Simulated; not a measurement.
Cost and result by functional for the surface energy of the (11-22) surface of hcp Zn in its 1x1 cell, outermost plane spacing 1.17 Å in the ideal cut, in the program (plane waves, PAW). Single points on the PBE structure, on one kind of machine; costs are rough ratios of the slab run's core time (references not counted) to the cheapest single point. r2SCAN's cost holds its higher cutoff (500 against 420 eV). Differences are taken against r2SCAN for comparison alone: no measured value is at hand, so the table doesn't rank accuracy.

Set-up: 20 atoms, 10.5 Å thick at the start; mesh 8x7x1; 0.1 eV smearing; dipole correction on; all atoms relaxed, which rebuilt the surface strongly (the two outermost planes nearly merged and their atoms also shifted sideways, so all values here are for this reconstructed surface, not the ideal cut); symmetry of the start imposed; no spin, no spin-orbit, no U. These notes are the PBE run's.

| functional | relative cost | surface energy (J/m²) | less r2SCAN (J/m²) |
|---|---|---|---|
| RPBE | 1 | 0.61 | -0.42 |
| PBEsol | 1 | 1.10 | 0.06 |
| LDA | 1 | 1.23 | 0.19 |
| r2SCAN | 3 | 1.04 | 0.00 |
| PBE (the relaxed run's value) | – | 0.80 | -0.23 |

The values span 0.61 J/m², while the single points' costs differ by a factor of roughly 3. Differences are of unrounded values.

The program is a first-principles code.
